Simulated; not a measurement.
Take KBr in the rock salt structure (space group Fm-3m, No. 225; a = 6.705 Å) as the base. Axes: x, y, z lie along the cube axes.

The values are results of DFT with PBE, PAW potentials and a 420 eV plane-wave cutoff, no SOC, not measurements.

A first run, uniaxial strain ε_yy = −2.07 %, gives secant values C11 ≈ 35 GPa and C12 ≈ 5.2 GPa from its stress. A second run applies biaxial strain −0.92 %, plane normal [001], relaxed out of plane.

Task: What does linear elasticity predict for −ε⊥/ε∥ in the second run, and what does the run give?

Result: Linear elasticity: 2 C12/C11 = 0.30. The run gives 0.34; any difference comes from nonlinear terms at these strains and numerical noise.

No phonon test of stability was made.
